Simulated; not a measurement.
System: antifluorite Rb2S. Method: rVV10 (PAW).

Numerical settings: plane-wave cutoff 520 eV, 8×8×8 k mesh, Fermi–Dirac smearing 0.01 eV, scalar-relativistic PAW data made under PBE.

Results at a series of volumes:

| V (Å³/atom) | E − E_lowest (meV/atom) |
|---|---|
| 36.267 | 8.91 |
| 37.039 | 3.81 |
| 37.810 | 0.92 |
| 38.582 | 0.00 |
| 39.353 | 0.85 |
| 40.125 | 3.29 |
| 40.897 | 7.15 |

Task: Fit the third-order Birch–Murnaghan equation and give B0 and B′.

Result: V0 = 38.582 Å³/atom, B0 = 18.4 GPa, B′ = 4.5 (fit to the energies at full precision).

Static lattice: no zero-point or thermal effects.
